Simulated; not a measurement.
Calculation: PBE (plane waves to 420 eV, PAW).

Electrostatic potential energy of an electron, averaged over planes parallel to the surface, in eV from the Fermi level, for H on the unreconstructed (001) surface of TiAl3 (top plane 2 Al), one in a 2x2 cell, started at the site 'top Al':

```json
[
 {"z (Å)": "5.54", "V (eV)": "4.26"},
 {"z (Å)": "5.83", "V (eV)": "4.25"},
 {"z (Å)": "6.12", "V (eV)": "4.25"},
 {"z (Å)": "6.42", "V (eV)": "4.24"},
 {"z (Å)": "6.71", "V (eV)": "4.23"},
 {"z (Å)": "7.00", "V (eV)": "4.20"},
 {"z (Å)": "7.29", "V (eV)": "4.14"},
 {"z (Å)": "7.58", "V (eV)": "4.02"},
 {"z (Å)": "7.88", "V (eV)": "3.78"},
 {"z (Å)": "8.17", "V (eV)": "3.29"},
 {"z (Å)": "8.46", "V (eV)": "2.33"},
 {"z (Å)": "8.75", "V (eV)": "0.51"},
 {"z (Å)": "9.04", "V (eV)": "-2.86"},
 {"z (Å)": "9.33", "V (eV)": "-5.86"},
 {"z (Å)": "9.62", "V (eV)": "-6.62"},
 {"z (Å)": "9.92", "V (eV)": "-6.58"},
 {"z (Å)": "10.21", "V (eV)": "-6.06"},
 {"z (Å)": "10.50", "V (eV)": "-4.02"},
 {"z (Å)": "10.79", "V (eV)": "-2.05"},
 {"z (Å)": "11.08", "V (eV)": "-3.77"},
 {"z (Å)": "11.38", "V (eV)": "-7.41"},
 {"z (Å)": "11.67", "V (eV)": "-9.48"},
 {"z (Å)": "11.96", "V (eV)": "-9.66"},
 {"z (Å)": "12.25", "V (eV)": "-8.14"},
 {"z (Å)": "12.54", "V (eV)": "-4.88"},
 {"z (Å)": "12.83", "V (eV)": "-1.79"},
 {"z (Å)": "13.12", "V (eV)": "-2.14"},
 {"z (Å)": "13.42", "V (eV)": "-4.87"},
 {"z (Å)": "13.71", "V (eV)": "-6.29"},
 {"z (Å)": "14.00", "V (eV)": "-6.53"},
 {"z (Å)": "14.29", "V (eV)": "-6.31"},
 {"z (Å)": "14.58", "V (eV)": "-4.94"},
 {"z (Å)": "14.88", "V (eV)": "-2.19"},
 {"z (Å)": "15.17", "V (eV)": "-1.70"},
 {"z (Å)": "15.46", "V (eV)": "-4.70"},
 {"z (Å)": "15.75", "V (eV)": "-8.03"},
 {"z (Å)": "16.04", "V (eV)": "-9.60"},
 {"z (Å)": "16.33", "V (eV)": "-9.44"},
 {"z (Å)": "16.62", "V (eV)": "-7.46"},
 {"z (Å)": "16.92", "V (eV)": "-3.92"},
 {"z (Å)": "17.21", "V (eV)": "-2.07"},
 {"z (Å)": "17.50", "V (eV)": "-3.86"},
 {"z (Å)": "17.79", "V (eV)": "-5.91"},
 {"z (Å)": "18.08", "V (eV)": "-6.51"},
 {"z (Å)": "18.38", "V (eV)": "-6.57"},
 {"z (Å)": "18.67", "V (eV)": "-5.80"},
 {"z (Å)": "18.96", "V (eV)": "-2.87"},
 {"z (Å)": "19.25", "V (eV)": "0.55"},
 {"z (Å)": "19.54", "V (eV)": "2.41"},
 {"z (Å)": "19.83", "V (eV)": "3.15"},
 {"z (Å)": "20.12", "V (eV)": "3.68"},
 {"z (Å)": "20.42", "V (eV)": "4.18"},
 {"z (Å)": "20.71", "V (eV)": "4.38"},
 {"z (Å)": "21.00", "V (eV)": "4.48"},
 {"z (Å)": "21.29", "V (eV)": "4.52"},
 {"z (Å)": "21.58", "V (eV)": "4.54"},
 {"z (Å)": "21.88", "V (eV)": "4.54"},
 {"z (Å)": "22.17", "V (eV)": "4.55"},
 {"z (Å)": "22.46", "V (eV)": "4.55"},
 {"z (Å)": "22.75", "V (eV)": "4.55"},
 {"z (Å)": "23.04", "V (eV)": "4.55"},
 {"z (Å)": "23.33", "V (eV)": "4.55"},
 {"z (Å)": "23.62", "V (eV)": "4.55"},
 {"z (Å)": "23.92", "V (eV)": "4.55"},
 {"z (Å)": "24.21", "V (eV)": "4.55"}
]
```

Set-up: 41 atoms, 8.4 Å thick at the start under the adsorbate (thin: gaps and levels are the slab's own); mesh 4x4x1; 0.1 eV smearing; dipole correction on; 16 atoms held, the rest relaxed; start symmetry kept, larger cells not searched; no spin, no spin-orbit, no U, no dispersion correction.

Task: The surface cell has an area of 59.17 Å². What dipole along the normal does the step between the two vacuum levels imply?

Result: the top vacuum level lies 0.29 eV above the bottom one; p = −ε₀ A ΔV/e gives -0.096 e·Å a cell.
